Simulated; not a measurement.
Adsorption energy and surface dipole of O2 on monolayer 1H WS2, one in a 3x3 cell, started at the site 'hollow S-S-S', worked from the runs' numbers; total energies count from the potentials' own zero.

Host crystal: monolayer 1H WS2, with a band gap (PBE, scalar-relativistic without spin-orbit coupling).

Computed with PBE with D3(BJ) dispersion (plane waves to 420 eV, PAW).

Set-up: 29 atoms; mesh 2x2x1; 0.01 eV smearing; dipole correction on; 1 atoms held, the rest relaxed; no symmetry held; spin-polarised from one start with parallel moments (other orders not tried), ending with about 2.0 μB a cell; orders that need a larger cell were not tried, no spin-orbit, no U. At the end no host atom lies within bonding distance. In D3-corrected PBE it is, or lies within 0.03 eV of, the lowest of the starts that converged.

```json
[
 {"quantity": "slab with the adsorbate", "value": "-110861.192 eV"},
 {"quantity": "clean slab, same cell and mesh", "value": "-109731.141 eV"},
 {"quantity": "reference, O2(g)", "value": "-1129.944 eV"},
 {"quantity": "area of the cell", "value": "79.19 Å²"},
 {"quantity": "change of the step from the bottom to the top vacuum level", "value": "-0.017 eV"}
]
```

Task: What is the adsorption energy against this reference?

Result: E(slab + adsorbate) − E(slab) − E(reference) = -0.11 eV, so in this state the adsorbate is more stable than in the reference, at a coverage of 1.26 a nm².
